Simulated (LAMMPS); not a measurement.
Symmetric tilt boundaries about [001] in Ag (fcc) at 0 K, each the lowest of many starting structures.

Computed with classical force field (static), pair style eam, the elements' _u3.eam files (universal-3 set of Foiles, Baskes and Daw), run in LAMMPS.

| rotation (°) | energy | Σ | excess volume | plane |
|---|---|---|---|---|
| 60.5 | 0.661 J/m² | 193 | 0.39 Å | (12 7 0) |
| 61.9 | 0.642 J/m² | 17 | 0.38 Å | (530) |
| 63.2 | 0.640 J/m² | 233 | 0.37 Å | (13 8 0) |
| 64 | 0.635 J/m² | 89 | 0.37 Å | (850) |
| 71.1 | 0.560 J/m² | 37 | 0.30 Å | (750) |
| 72.1 | 0.549 J/m² | 185 | 0.29 Å | (11 8 0) |
| 73.7 | 0.520 J/m² | 25 | 0.28 Å | (430) |
| 77.3 | 0.463 J/m² | 41 | 0.24 Å | (540) |
| 79.6 | 0.416 J/m² | 61 | 0.20 Å | (650) |
| 81.2 | 0.377 J/m² | 85 | 0.18 Å | (760) |
